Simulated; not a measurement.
## Eu under a change: 1 layer

Start from Eu in the bcc (W type) structure (space group Im-3m, No. 229; a = 4.4499 Å; ferromagnetic). Axes: x, y, z lie along the cube axes.

One thing is altered: a free-standing slab of 1 layer (1 atom, 1 a layer) is cut normal to [110], with 15 Å of vacuum and the in-plane cell held at bulk; forces were under the threshold from the start, so the atoms kept their bulk positions.

Method: r2SCAN/PAW, no spin-orbit coupling, earlier PAW set. Γ-centred 13×13×1 mesh, Fermi–Dirac width 0.05 eV, for the changed cell.

| quantity | base | changed | shift |
|---|---|---|---|
| shortest interatomic distance | 3.854 Å | 3.854 Å | 0.000 Å |
| band gap | zero | zero | – |
| magnetic state | ferromagnetic | ferromagnetic | – |

Cost of the whole job for the changed cell (relaxation, final SCF and bands): around 3 core-minutes (rough).

The magnetic state is the one reached from the starting moments; the real material's order can differ, and small cells can't hold many antiferromagnetic ones. The state of the 4f shell was not checked for lower solutions. Whether these cells are dynamically stable was not tested.
